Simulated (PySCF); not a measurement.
PySCF 2.14.0, WB97X/def2-svp: Cr(O)2(F)(OH) ([O]=[Cr](=[O])([OH])[F]), 6 atoms. The geometry is a generated start, not checked to be a minimum at this level.

```
Property                                   Value
-------------------------------  ---------------
task                                      energy
method                                     wb97x
basis                                   def2-svp
mol.max_memory                           7000 MB
mf.init_guess                    minao (default)
mf.DIIS                          CDIIS (default)
mf.diis_space                        8 (default)
mf.conv_tol                      1e-09 (default)
mf.grids.level                       3 (default)
basis functions (reference run)               92
grid points (reference run)                87224
```

```xyz
6

Cr     0.2768     0.3223    -0.0102
O      1.5397    -0.0242    -0.8435
O      0.6833     0.7900     1.4131
F     -0.4646     1.6404    -0.7679
O     -0.7680    -0.9570     0.0484
H     -1.2671    -1.7716     0.1600
```
Charge 0, spin multiplicity 1.

The reference run uses exact four-centre integrals. One run each, on a shared machine, so no times are given.

Settings tried, all else as in the reference:
- COSX exchange (sgx_fit, pjs) with fitted J, mf.with_df.grids_level_i = 1, mf.with_df.grids_level_f = 4
- density fitting, auxbasis = def2-universal-jfit
- density fitting
- COSX exchange (sgx_fit, pjs) with fitted J, mf.with_df.grids_level_i = 1, mf.with_df.grids_level_f = 1
- COSX exchange (sgx_fit, pjs) with fitted J, mf.with_df.grids_level_i = 1, mf.with_df.grids_level_f = 3
- density fitting, auxbasis = autoaux
- density fitting of J alone, exact K
- COSX exchange (sgx_fit, pjs) with fitted J, mf.with_df.grids_level_i = 1, mf.with_df.grids_level_f = 2 (default)

**Question.** Which of these stay within 0.10 meV/atom in energy of the reference run?

**Answer.** Within it: density fitting. At the edge (between 0.75 and 1.33 times the tolerance): density fitting, auxbasis = autoaux. Outside: COSX exchange (sgx_fit, pjs) with fitted J, mf.with_df.grids_level_i = 1, mf.with_df.grids_level_f = 1; COSX exchange (sgx_fit, pjs) with fitted J, mf.with_df.grids_level_i = 1, mf.with_df.grids_level_f = 3; COSX exchange (sgx_fit, pjs) with fitted J, mf.with_df.grids_level_i = 1, mf.with_df.grids_level_f = 4; density fitting of J alone, exact K; COSX exchange (sgx_fit, pjs) with fitted J, mf.with_df.grids_level_i = 1, mf.with_df.grids_level_f = 2 (default); density fitting, auxbasis = def2-universal-jfit.

| setting | energy against the reference |
|---|---|
| density fitting | −0.037 meV/atom |
| density fitting, auxbasis = autoaux | −0.11 meV/atom |
| COSX exchange (sgx_fit, pjs) with fitted J, mf.with_df.grids_level_i = 1, mf.with_df.grids_level_f = 1 | −0.14 meV/atom |
| COSX exchange (sgx_fit, pjs) with fitted J, mf.with_df.grids_level_i = 1, mf.with_df.grids_level_f = 3 | −0.34 meV/atom |
| COSX exchange (sgx_fit, pjs) with fitted J, mf.with_df.grids_level_i = 1, mf.with_df.grids_level_f = 4 | −0.35 meV/atom |
| density fitting of J alone, exact K | −0.35 meV/atom |
| COSX exchange (sgx_fit, pjs) with fitted J, mf.with_df.grids_level_i = 1, mf.with_df.grids_level_f = 2 (default) | −0.37 meV/atom |
| density fitting, auxbasis = def2-universal-jfit | +1900 meV/atom |

Total energies are compared; such shifts often cancel in part in energy differences. sgx_fit (COSX, pjs=True) fits J as well, so its difference is the sum of the grid's shift in exchange and the fit's in Coulomb. def2-universal-jfit is made for Coulomb alone and misses functions that exchange needs. No test of the SCF solution's stability was run. Also tried and not ranked: density fitting, auxbasis = def2-universal-jkfit (same energy as a listed run). The tolerance is a choice made for this comparison.
